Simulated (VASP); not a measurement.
**LiCl: energy against strain**

LiCl (rock salt, Fm-3m, 16.975 Å³/atom in the unstrained cell, which was set and not relaxed and is slightly smaller than the one of least energy; cube axes along x, y and z) under an equal strain ε along x and y, with z held. PBE in VASP (plane waves, PAW), 600 eV, 10×10×10 Γ-centred mesh, Gaussian smearing 0.05 eV; ions are relaxed, or left where forces stay under 0.02 eV/Å, within the symmetry of each cell.

Here s stands for strain and y for E less E0.

| strain (%) | E less E0 (meV/atom) |
|---|---|
| -3.00 | ? |
| -1.50 | 2.47 |
| -1.00 | 1.20 |
| -0.50 | 0.39 |
| 0.00 | 0.00 |
| 0.50 | 0.01 |
| 1.00 | 0.39 |
| 1.50 | 1.13 |

Question: Using a parabola, estimate the missing y at s = -3.00 from the other rows, showing the fit.

Answer: Least squares gives y = -0.001 - 0.4300·s + 0.8000·s². Residuals (row less fit): 0.026, -0.029, -0.024, 0.001, 0.026, 0.021, -0.024; standard error 0.031 (degrees of freedom: 4). Twice the quadratic coefficient over the volume, 2 × 0.8000 meV × 10⁴ × 0.1602 / 16.975 Å³, is the elastic constants 2(C11 + C12) = 151 ± 3 GPa (± standard error of the fit, which holds the terms cut off). At the withheld row, y = -0.001 - 0.4300 × (-3.0) + 0.8000 × (-3.0)² = 8.489 meV/atom. The calculation gives 9.19 meV/atom, 0.701 meV/atom above the prediction (7.6 % of the range of y in the table). The row lies outside the fitted rows, so this is an extrapolation. From the scatter of the fitted rows alone, a prediction at this place has a standard error of 0.118 meV/atom, so the miss is 5.9 times that.

A polynomial of degree 3 through the 12 other runs of the series gives 9.16 there, so most of the miss is curvature that the fit leaves out. Rows are the converged runs of the series near zero and its far end, less any whose ions stayed unrelaxed beside relaxed ones; series whose fitted rows scatter by over a few per cent of the range, as at a crossing or softening among them, aren't shown in this form. Most that stay on the fit to the last digits aren't either.
